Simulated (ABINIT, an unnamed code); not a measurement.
An ABINIT input for a self-consistent single point of SrMg (P3m1, 6 atoms in the cell) (DFT, PBEsol, plane waves, norm-conserving pseudopotentials (PseudoDojo nc-sr-04 PBEsol standard)):

```
# SrMg, PseudoDojo nc-sr-04 PBEsol standard
pp_dirpath "./"
pseudos "Sr.upf, Mg.upf"
acell 3*1.0
rprim
         8.0738715129    0.0000005565    0.0000000000
        -4.0369362384    6.9921775588    0.0000000000
         0.0000000000    0.0000000000   30.9752567992
natom 6
ntypat 2
znucl 38 12
typat 1 1 1 2 2 2
xcart
         0.0000000000    0.0000000000   30.4365970835
         4.0369355958    2.3307262239   16.4862706788
         0.0000000000    0.0000000000    9.8275197247
         4.0369355958    2.3307262239   25.3287772373
         0.0000000000    0.0000000000   21.6609970797
         4.0369355958    2.3307262239    4.6732369933
ecut 1143 eV
occopt 3
tsmear 0.1 eV
nband 39
kptopt 1
ngkpt 6 6 2
nshiftk 1
shiftk 0 0 0
nstep 100
tolvrs 1.0e-10
prtwf 0
prtden 0
enunit 1
```

Task: Translate this input to the unnamed code.

Result: One input that does it (others would too):

Unnamed-code input:
```yaml
crystal:
  lattice:
    - [4.272509, 0.000000, 0.000000]
    - [-2.136255, 3.700101, 0.000000]
    - [0.000000, 0.000000, 16.391400]
  atoms:
    - { symbol: Sr, position: [0.000000, 0.000000, 0.982610] }
    - { symbol: Sr, position: [0.666667, 0.333333, 0.532240] }
    - { symbol: Sr, position: [0.000000, 0.000000, 0.317270] }
    - { symbol: Mg, position: [0.666667, 0.333333, 0.817710] }
    - { symbol: Mg, position: [0.000000, 0.000000, 0.699300] }
    - { symbol: Mg, position: [0.666667, 0.333333, 0.150870] }
basis:
  ecutwfc: 30.9 Ry
kpoints:
  mp_grid: { grid: [6, 6, 2] }
hamiltonian:
  xc: pbesol
  pseudopotentials: { paw: { folder: ./paw }, kind: paw }
scf:
  occupations: { method: fermi_dirac, width: 0.0073 Ry }
output:
  forces: true
  eigenvalues: true
  stress: true
```

Basis, cutoffs, solver keys and any potentials are the target program's own. This input uses DFT, PBEsol, plane waves, PAW files made with PBE. The width in Ry is rounded to four decimals.

The starting cell comes from a database of computed structures (which also holds hypothetical and non-ambient phases and stackings), without a prior relaxation at this level. Its lattice was rescaled by a random factor within 2.5 % of one.
